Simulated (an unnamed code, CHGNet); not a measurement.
**Ladder of methods for the enthalpy of formation of B20 (FeSi-type) CoSi**

Reference value: -0.511 ± 0.01 eV/atom (measured, 298 K, copied from a table, unchecked, no zero-point or thermal correction; as tabulated in Wang et al. (2021), doi:10.1038/s41598-021-94550-5).

```
level (code)           value (eV/atom)  difference (eV/atom)
---------------------  ---------------  --------------------
CHGNet 0.3.0                    -0.647                -0.136
LDA (unnamed code)                    -0.769                -0.258
PBE (unnamed code)                    -0.605                -0.094
PBE-D3(BJ) (unnamed code)             -0.738                -0.227
PBE-D4 (unnamed code)                 -0.736                -0.225
r²SCAN+rVV10 (unnamed code)           -0.517                -0.006
HSE06 (unnamed code)                  -0.372                +0.139
```

Once the reference is moved by up to 0.100 eV/atom (a margin picked here for doubts on the reference and the settings, and for temperature and zero-point motion) and values within 0.010 eV/atom count as equal, the nearest can be r²SCAN+rVV10 (-0.006 eV/atom), PBE (-0.094 eV/atom) or HSE06 (+0.139 eV/atom).

The measured value isn't corrected to a static lattice, so vibrations enter the comparison.  CHGNet 0.3.0: the energies of CHGNet 0.3.0 can hold anion corrections fitted to measured formation enthalpies. HSE06: the run has no spin polarisation, so it can have missed a magnetic state. Each level is taken at its own relaxed cell. Cutoffs and k meshes differ between the levels. The unnamed code's density-functional and Hartree–Fock values are scalar-relativistic unless marked +SOC, with PAW data made under PBE.

Machine-learned potentials (CHGNet 0.3.0) are trained on DFT data: a solid inside that data is no test of them.

Differences are worked out from the printed values.

The unnamed code is a first-principles code.
